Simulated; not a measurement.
## HfO2: strain along the normal

HfO2 (fluorite, Fm-3m, 11.038 Å³/atom at rest) under an equal strain ε in the (001) plane with the normal axis free, as in a coherent film. PBE in a plane-wave DFT program (PAW, default set), 420 eV, 11×11×11 Γ-centred mesh, Fermi-Dirac smearing 0.05 eV; ions are relaxed within the symmetry of each cell.

Here s stands for strain and y for normal strain.

| strain (%) | normal strain (%) |
|---|---|
| -1.50 | 0.56 |
| -1.00 | 0.36 |
| -0.50 | 0.18 |
| 0.00 | 0.00 |
| 0.50 | -0.17 |
| 1.00 | -0.34 |
| 1.50 | -0.50 |
| 3.00 | ? |

Problem. Using a straight line, estimate the missing y at s = 3.00 from the other rows, showing the fit.

Solution. Means: s 0, y 0.013. About the means, the sum of products is -2.4650 and the sum of squares of s is 7.0000; the slope is their ratio. Least squares gives y = 0.013 - 0.3521·s. Residuals (row less fit): 0.019, -0.005, -0.009, -0.013, -0.007, -0.001, 0.015; standard error 0.013 (degrees of freedom: 5). The slope, -0.35 ± 0.01, is the elastic response of the normal axis, −2C12/C11 for this plane. At the withheld row, y = 0.013 - 0.3521 × 3.0 = -1.043%. The calculation gives -0.94%, 0.103% above the prediction (6.9 % of the range of y in the table). The row lies outside the fitted rows, so this is an extrapolation. From the scatter of the fitted rows alone, a prediction at this place has a standard error of 0.021%, so the miss is 4.9 times that.

One order more, fitted to all 13 runs of the series, follows each within 0.01, so the miss is the next term of a smooth law. The primitive cell can neither tilt nor turn polar against its symmetry, as such crystals can under strain. HfO2 is here the high-temperature cubic form, which is unstable at 0 K; the monoclinic form is the stable one. Rows are the converged runs of the series near zero and its far end; series whose fitted rows scatter by over a few per cent of the range, as at a crossing or softening among them, aren't shown in this form. Most that stay on the fit to the last digits aren't either.
